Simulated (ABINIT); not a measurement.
A self-consistent single point of Na (Im-3m, 1 atom in the cell) with ABINIT

Method of the run: PBE, norm-conserving pseudopotentials (PseudoDojo nc-sr-05 PBE standard) (plane waves; ABINIT).

This input was run:

```
# Na, PseudoDojo nc-sr-05 PBE standard
pp_dirpath "./"
pseudos "Na.upf"
acell 3.6778055079 3.6778055079 3.6778055079 Angstrom
rprim
        -0.5773502692    0.5773502692    0.5773502692
         0.5773502692   -0.5773502692    0.5773502692
         0.5773502692    0.5773502692   -0.5773502692
natom 1
ntypat 1
znucl 11
typat 1
xcart    0.0000000000    0.0000000000    0.0000000000
ecut 88 Ry
ixc 11
occopt 7
tsmear 0.272 eV
nband 10
kptopt 1
ngkpt 7 7 7
nshiftk 1
shiftk 0 0 0
nstep 80
tolvrs 1.0e-10
prtwf 0
prtden 0
prtvol 1
```

The program printed (abridged):

```
 Symmetries : space group Im -3 m (#229); Bravais cI (body-center cubic)

 -outvars: echo values of preprocessed input variables --------
            acell      6.9500451799E+00  6.9500451799E+00  6.9500451799E+00 Bohr
             ecut      4.40000000E+01 Hartree
              ixc          11
         kptrlatt        7    0    0      0    7    0      0    0    7
          kptrlen      4.86503163E+01
            natom           1
            nband          10
            ngfft          45      45      45
             nkpt          20
            nstep          80
             nsym          48
           ntypat           1
           occopt           7
            rprim     -5.7735026920E-01  5.7735026920E-01  5.7735026920E-01
                       5.7735026920E-01 -5.7735026920E-01  5.7735026920E-01
                       5.7735026920E-01  5.7735026920E-01 -5.7735026920E-01
          spgroup         229
           tolvrs      1.00000000E-10
           tsmear      9.99581651E-03 Hartree
            typat      1
            znucl       11.00000

== DATASET  1 ==================================================================

 Exchange-correlation functional for the present dataset will be:
  GGA: Perdew-Burke-Ernzerhof functional - ixc=11
 Citation for XC functional:
  J.P.Perdew, K.Burke, M.Ernzerhof, PRL 77, 3865 (1996)

 Real(R)+Recip(G) space primitive vectors, cartesian coordinates (Bohr,Bohr^-1):
 R(1)= -4.0126105  4.0126105  4.0126105  G(1)=  0.0000000  0.1246072  0.1246072
 R(2)=  4.0126105 -4.0126105  4.0126105  G(2)=  0.1246072  0.0000000  0.1246072
 R(3)=  4.0126105  4.0126105 -4.0126105  G(3)=  0.1246072  0.1246072  0.0000000
 Unit cell volume ucvol=  2.5842885E+02 bohr^3
 Angles (23,13,12)=  1.09471221E+02  1.09471221E+02  1.09471221E+02 degrees

 getcut: wavevector=  0.0000  0.0000  0.0000  ngfft=  45  45  45
         ecut(hartree)=     44.000   => boxcut(ratio)=   2.12128

12 -101130 1 -1 1992                          pspcod,pspxc,lmax,lloc,mmax
     nproj     2     2

   8.42439147E+01                                ecore*ucvol(ha*bohr**3)

_setup2: Arith. and geom. avg. npw (full set) are    3604.324    3604.304

--- !BeginCycle
solver: {iscf: 7, nstep: 80, nline: 4, wfoptalg: 0, }
tolerances: {tolvrs: 1.00E-10, }
...

     iter   Etot(hartree)      deltaE(h)  residm     vres2
 ETOT  1  -45.696797115299    -4.570E+01 1.029E-01 1.826E+00
 ETOT  2  -45.714282174466    -1.749E-02 1.120E-03 1.119E+00
 ETOT  3  -45.714484269876    -2.021E-04 8.893E-05 9.868E-03
 ETOT  4  -45.714484197431     7.244E-08 2.034E-06 1.499E-03
 ETOT  5  -45.714484381650    -1.842E-07 1.367E-07 1.195E-05
 ETOT  6  -45.714484381849    -1.985E-10 2.351E-08 3.116E-07
 ETOT  7  -45.714484381866    -1.707E-11 1.546E-09 8.618E-09
 ETOT  8  -45.714484381862     3.595E-12 2.446E-10 7.930E-11

 At SCF step    8       vres2   =  7.93E-11 < tolvrs=  1.00E-10 =>converged.

 Cartesian components of stress tensor (hartree/bohr^3)
  sigma(1 1)=  7.89070487E-06  sigma(3 2)=  0.00000000E+00
  sigma(2 2)=  7.89070487E-06  sigma(3 1)=  0.00000000E+00
  sigma(3 3)=  7.89070487E-06  sigma(2 1)=  0.00000000E+00

 ----iterations are completed or convergence reached----

 reduced coordinates (array xred) for    1 atoms
       0.000000000000      0.000000000000      0.000000000000
 cartesian forces (eV/Angstrom) at end:
    1     -0.00000000000000    -0.00000000000000    -0.00000000000000
 frms,max,avg= 0.0000000E+00 0.0000000E+00   0.000E+00  0.000E+00  0.000E+00 e/A
 length scales=  6.950045179949  6.950045179949  6.950045179949 bohr
              =  3.677805507900  3.677805507900  3.677805507900 angstroms
 Fermi (or HOMO) energy (hartree) =   0.02036   Average Vxc (hartree)=  -0.23437
 Eigenvalues (hartree) for nkpt=  20  k points:
 kpt#   1, nband= 10, wtk=  0.00292, kpt=  0.0000  0.0000  0.0000 (reduced coord)
  -1.92817   -0.89603   -0.89603   -0.89603   -0.09731    0.44569    0.44569    0.44569
   0.48118    0.48118
      occupation numbers for kpt#   1
   2.00000    2.00000    2.00000    2.00000    2.00000    0.00000    0.00000    0.00000
   0.00000    0.00000
 prteigrs : prtvol=0 or 1, do not print more k-points.

--- !EnergyTerms
comment             : Components of total free energy in Hartree
kinetic             :  2.77951933145613E+01
hartree             :  2.04532459691731E+01
xc                  : -6.85629202601902E+00
Ewald energy        : -1.83657193161581E+01
psp_core            :  3.25984947862971E-01
local_psp           : -5.42641771871027E+01
non_local_psp       : -1.48020014771591E+01
internal            : -4.57137657748415E+01
'-kT*entropy'       : -7.18607020694473E-04
total_energy        : -4.57144843818622E+01
total_energy_eV     : -1.24395438247683E+03
band_energy         : -9.26086172632349E+00
...

-Cartesian components of stress tensor (GPa)         [Pressure= -2.3215E-01 GPa]
- sigma(1 1)=  2.32152513E-01  sigma(3 2)=  0.00000000E+00
- sigma(2 2)=  2.32152513E-01  sigma(3 1)=  0.00000000E+00
- sigma(3 3)=  2.32152513E-01  sigma(2 1)=  0.00000000E+00

 Calculation completed.
```

The run converged in 8 iterations.

The starting cell comes from a database of computed structures (which also holds hypothetical and non-ambient phases and stackings), without a prior relaxation at this level. Its lattice was rescaled by a random factor within 2.5 % of one.
